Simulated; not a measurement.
O on the 1x1 (101) surface of anatase TiO2 (cut with top plane O), one in a 2x1 cell, energies for each (39.6 Å²). Energies are against ½ O2(g), without zero-point or thermal terms; each row is named by its start (#2, #3: further inequivalent places of a kind).

Level of theory: PBE (plane waves to 420 eV, PAW).

Model: 37-atom slab, 9.4 Å thick at the start under the adsorbate (thin: gaps and levels are the slab's own), 3x4x1 mesh, Fermi-Dirac 0.01 eV, dipole correction, 14 atoms held, the rest relaxed; each run with such symmetry as its start has; spin-polarised, no spin-orbit, no U, no dispersion correction.

A negative adsorption energy means that the adsorbate is more stable on the surface than in its reference. Starts that drift may end in the same place. Heights count from the host atoms within 0.3 Å of the top one.

```csv
starting site,E_ads (eV),height (Å),nearest host atom (Å),bonded to,change of the vacuum step (eV),lateral drift (Å),moment (μB)
top O (the adsorbate paired with a surface O atom),0.92,0.51,O 1.46,O + Ti,0.53,0.7,0.0
top O #2 (the adsorbate paired with a surface O atom),0.96,-0.04,O 1.47,O + 3 Ti,0.17,0.2,0.0
over Ti at depth 0.9 Å,2.35,1.03,Ti 2.00,Ti,0.52,0.7,2.0
over Ti at depth 1.4 Å (the adsorbate paired with a surface O atom),1.19,0.56,O 1.40,O + Ti,0.08,0.2,0.0
hollow O-O-O over O at depth 4.4 Å,2.36,0.72,Ti 2.02,Ti,0.36,2.7,2.0
bridge O-O-O (span 3.8 Å),2.36,0.72,Ti 2.02,Ti,0.36,2.4,2.0
bridge O-O (span 2.8 Å),2.35,1.03,Ti 1.99,Ti,0.51,0.7,2.0
```
